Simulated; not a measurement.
Input:

End structure of OH on the 1x1 (100) surface of rock-salt TiN (cut with top plane N + Ti), one in a 2x2 cell, started at the site 'bridge N-Ti (span 2.1 Å)':

```
CELL_PARAMETERS angstrom
      6.00603     0.00000     0.00000
      0.00000     6.00603     0.00000
      0.00000     0.00000    25.50000
ATOMIC_POSITIONS crystal
  N  0.00000 0.00000 0.37332
  N  0.00000 0.50000 0.37332
  N  0.50000 0.00000 0.37332
  N  0.50000 0.50000 0.37332
  Ti 0.25000 0.25000 0.37990
  Ti 0.25000 0.75000 0.37990
  Ti 0.75000 0.25000 0.37990
  Ti 0.75000 0.75000 0.37990
  N  0.25000 0.25000 0.45741
  N  0.25000 0.75000 0.45741
  N  0.75000 0.25000 0.45741
  N  0.75000 0.75000 0.45741
  Ti 0.00000 0.00000 0.45964
  Ti 0.00000 0.50000 0.45964
  Ti 0.50000 0.00000 0.45964
  Ti 0.50000 0.50000 0.45964
  N  0.99987 0.99986 0.54397
  N  0.99995 0.49990 0.54255
  N  0.49989 0.99994 0.54254
  N  0.49982 0.49985 0.54273
  Ti 0.24498 0.24500 0.54049
  Ti 0.24565 0.75420 0.54010
  Ti 0.75422 0.24569 0.54008
  Ti 0.75480 0.75475 0.54029
  N  0.25158 0.25155 0.62590
  N  0.25230 0.74774 0.62472
  N  0.74762 0.25234 0.62469
  N  0.74832 0.74837 0.62551
  Ti 0.99981 0.99974 0.63457
  Ti 0.99965 0.50027 0.61988
  Ti 0.50041 0.99979 0.61986
  Ti 0.50002 0.50013 0.61903
  O  0.99669 0.99701 0.70756
  H  0.09360 0.08281 0.73018
```

Set-up: 34 atoms, 6.5 Å thick at the start under the adsorbate (thin: gaps and levels are the slab's own); mesh 5x5x1; 0.1 eV smearing; dipole correction on; 16 atoms held, the rest relaxed; no symmetry held; no spin, no spin-orbit, no U, no dispersion correction. At the end it is bonded to Ti. In PBE it is, or lies within 0.03 eV of, the lowest of the starts that converged.

A negative adsorption energy means that the adsorbate is more stable on the surface than in its reference.

Problem. Give the work function of the top face at the level PBE run with an electronic-structure code.

Solution. 3.48 eV

Problem. Predict the change of the step from the bottom to the top vacuum level, against the clean slab from PBE.

Solution. 0.63 eV

Problem. Predict the adsorption energy against H2O(g) − ½ H2(g) from PBE.

Solution. -0.79 eV

Problem. Estimate the change of the work function that PBE returns for this input.

Solution. 0.66 eV
